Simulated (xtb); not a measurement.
xtb 6.7.1, GFN2-xTB: Co(acac)2(dme), charge 0, multiplicity 4, 45 atoms. The geometry is a generated start, not checked to be a minimum at this level.

```
Item                                                                                                           Result
------------------------  -------------------------------------------------------------------------------------------
method                                                                                                       GFN2-xTB
--acc                                                                                                     1 (default)
--etemp (K)                                                                                             300 (default)
detailed input (--input)  none: ANC optimiser, Lindh (1995) Hessian, microcycle=20, maxdispl=1.0, hlow=0.01 (default)
basis functions                                                                                                   114
valence electrons                                                                                                 125
```

Charge 0 and multiplicity 4 are set for this test and not shown to be the ground state. GFN-xTB has no spin term: --uhf 3 sets the occupations alone.

The structure is relaxed from this start with --opt LEVEL for the levels crude, sloppy, loose, lax, normal, tight, vtight, extreme, once each. Up to the end of the extreme run atoms move by at most 1.1 Å along an axis.

Task: What is the loosest level that ends within 20 meV of the extreme run, and how many cycles does it take?

Result: lax: 33 cycles against 68, ending 3.9 meV above.

| level | cycles | energy above the extreme run (meV) | gradient norm (eV/Å) |
|---|---|---|---|
| crude | 1 | 57 | 0.14 |
| sloppy | 1 | 57 | 0.14 |
| loose | 1 | 57 | 0.14 |
| lax | 33 | 3.9 | 0.12 |
| normal | 44 | 1.2 | 0.017 |
| tight | 56 | 0.14 | 0.014 |
| vtight | 67 | under 0.01 | 0.0023 |
| extreme | 68 | — | 0.0016 |
